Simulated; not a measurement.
System: cubic perovskite KZnF3. Method: revPBE (PAW).

Run with plane-wave cutoff 520 eV, 8×8×8 k mesh, Fermi–Dirac smearing 0.01 eV, scalar-relativistic PAW data made under PBE.

Cell (relaxed at this level):

```
CELL_PARAMETERS angstrom
      4.19073     0.00000     0.00000
      0.00000     4.19073     0.00000
      0.00000     0.00000     4.19073
ATOMIC_POSITIONS crystal
  K  0.00000 0.00000 0.00000
  Zn 0.50000 0.50000 0.50000
  F  0.50000 0.00000 0.50000
  F  0.00000 0.50000 0.50000
  F  0.50000 0.50000 0.00000
```

Problem. Give the computed bulk modulus B0, band gap, smallest direct gap on the k points sampled and pressure derivative B′ of the bulk modulus.

Solution. 
- bulk modulus B0 = 60.6 GPa
- band gap = 3.75 eV (indirect)
- smallest direct gap on the k points sampled = 5.02 eV
- pressure derivative B′ of the bulk modulus = 4.7

Measured, for comparison: bulk modulus 80 GPa (temperature not stated, no zero-point or thermal correction, (C11+2C12)/3; as tabulated in Vaitheeswaran et al. (2016), arXiv:1609.00541). Computed (rounded) less measured: bulk modulus -24 %.

Note: the cell is over a tenth larger in volume than the published one, an overestimate by revPBE; a too large cell goes with a too low bulk modulus.

Computed values are for the static lattice.

Cost on a shared machine: very roughly 70 core-seconds.
